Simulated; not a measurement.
An H-capped Si nanowire along [100], 25 atoms a period besides the caps, off equilibrium:

```
CELL_PARAMETERS angstrom
     24.00000     0.00000     0.00000
      0.00000    24.00000     0.00000
      0.00000     0.00000     5.47000
ATOMIC_POSITIONS crystal
  Si 0.27208 0.50000 0.00000
  Si 0.32906 0.44302 0.75000
  Si 0.32906 0.55698 0.25000
  Si 0.38604 0.38604 0.00000
  Si 0.38604 0.50000 0.50000
  Si 0.38604 0.61396 0.00000
  Si 0.44302 0.32906 0.75000
  Si 0.44302 0.44302 0.25000
  Si 0.44302 0.55698 0.75000
  Si 0.44302 0.67094 0.25000
  Si 0.50000 0.27208 0.00000
  Si 0.50000 0.38604 0.50000
  Si 0.50000 0.50000 0.00000
  Si 0.50000 0.61396 0.50000
  Si 0.50000 0.72792 0.00000
  Si 0.55698 0.32906 0.25000
  Si 0.55698 0.44302 0.75000
  Si 0.55698 0.55698 0.25000
  Si 0.55698 0.67094 0.75000
  Si 0.61396 0.38604 0.00000
  Si 0.61396 0.50000 0.50000
  Si 0.61396 0.61396 0.00000
  Si 0.67094 0.44302 0.25000
  Si 0.67094 0.55698 0.75000
  Si 0.72792 0.50000 0.00000
  H  0.23720 0.53488 0.84695
  H  0.23720 0.46512 0.15305
  H  0.29418 0.40814 0.59695
  H  0.29418 0.59186 0.40305
  H  0.35116 0.35116 0.15305
  H  0.35116 0.64884 0.84695
  H  0.40814 0.29418 0.59695
  H  0.40814 0.70582 0.40305
  H  0.53488 0.23720 0.84695
  H  0.46512 0.23720 0.15305
  H  0.46512 0.76280 0.84695
  H  0.53488 0.76280 0.15305
  H  0.59186 0.29418 0.40305
  H  0.59186 0.70582 0.59695
  H  0.64884 0.35116 0.84695
  H  0.64884 0.64884 0.15305
  H  0.70582 0.40814 0.40305
  H  0.70582 0.59186 0.59695
  H  0.76280 0.46512 0.84695
  H  0.76280 0.53488 0.15305
```

Calculation: PBE (plane waves to 420 eV, PAW). Mesh 1×1×6. No spin polarisation. One-dimensional cell, images about 11 Å apart. An idealised model, cut from the bulk lattice. Fermi–Dirac width 0.02 eV.

Task: What forces act on the atoms (eV/Å, in the order given)?

Result: 
| atom | Fx | Fy | Fz |
|---|---|---|---|
| Si1 | 1.212 | 0.000 | 0.000 |
| Si2 | 0.579 | 0.636 | 0.719 |
| Si3 | 0.579 | -0.636 | -0.719 |
| Si4 | 0.605 | 0.605 | -0.725 |
| Si5 | -0.042 | 0.000 | 0.000 |
| Si6 | 0.605 | -0.605 | 0.725 |
| Si7 | 0.636 | 0.579 | 0.719 |
| Si8 | -0.018 | -0.018 | -0.018 |
| Si9 | -0.018 | 0.018 | 0.018 |
| Si10 | 0.636 | -0.579 | -0.719 |
| Si11 | 0.000 | 1.212 | 0.000 |
| Si12 | 0.000 | -0.042 | 0.000 |
| Si13 | 0.000 | 0.000 | 0.000 |
| Si14 | 0.000 | 0.042 | 0.000 |
| Si15 | 0.000 | -1.212 | 0.000 |
| Si16 | -0.636 | 0.579 | -0.719 |
| Si17 | 0.018 | -0.018 | 0.018 |
| Si18 | 0.018 | 0.018 | -0.018 |
| Si19 | -0.636 | -0.579 | 0.719 |
| Si20 | -0.605 | 0.605 | 0.725 |
| Si21 | 0.042 | 0.000 | 0.000 |
| Si22 | -0.605 | -0.605 | -0.725 |
| Si23 | -0.579 | 0.636 | -0.719 |
| Si24 | -0.579 | -0.636 | 0.719 |
| Si25 | -1.212 | 0.000 | 0.000 |
| H26 | -0.570 | 0.510 | -0.493 |
| H27 | -0.570 | -0.510 | 0.493 |
| H28 | -0.543 | -0.554 | -0.569 |
| H29 | -0.543 | 0.554 | 0.569 |
| H30 | -0.549 | -0.549 | 0.572 |
| H31 | -0.549 | 0.549 | -0.572 |
| H32 | -0.554 | -0.543 | -0.569 |
| H33 | -0.554 | 0.543 | 0.569 |
| H34 | 0.510 | -0.570 | -0.493 |
| H35 | -0.510 | -0.570 | 0.493 |
| H36 | -0.510 | 0.570 | -0.493 |
| H37 | 0.510 | 0.570 | 0.493 |
| H38 | 0.554 | -0.543 | 0.569 |
| H39 | 0.554 | 0.543 | -0.569 |
| H40 | 0.549 | -0.549 | -0.572 |
| H41 | 0.549 | 0.549 | 0.572 |
| H42 | 0.543 | -0.554 | 0.569 |
| H43 | 0.543 | 0.554 | -0.569 |
| H44 | 0.570 | -0.510 | -0.493 |
| H45 | 0.570 | 0.510 | 0.493 |
